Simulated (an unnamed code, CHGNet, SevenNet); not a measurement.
# SrO2 (I4/mmm, No. 139; cell taken from a computed entry): properties by level of theory

| level (code) | lattice parameter a (Å) | c axis length (Å) |
|---|---|---|
| CHGNet 0.3.0 | 3.576 | 6.670 |
| SevenNet-l3i5 | 3.579 | 6.754 |
| PBE (unnamed code) | 3.564 | 6.814 |
| PBEsol (unnamed code) | 3.514 | 6.614 |
| PBE-D4 (unnamed code) | 3.544 | 6.725 |
| HSE06 (unnamed code) | 3.538 | 6.698 |

Caveats: the relaxation could not lower the start's symmetry, so the cell can be a saddle point above a distorted one (CHGNet 0.3.0, SevenNet-l3i5, PBE, PBEsol, PBE-D4, HSE06). The unnamed code's density-functional and Hartree–Fock values are scalar-relativistic unless marked +SOC, with PAW data made under PBE.

Computed values are for the static lattice.

The unnamed code is a quantum-chemistry and plane-wave program.
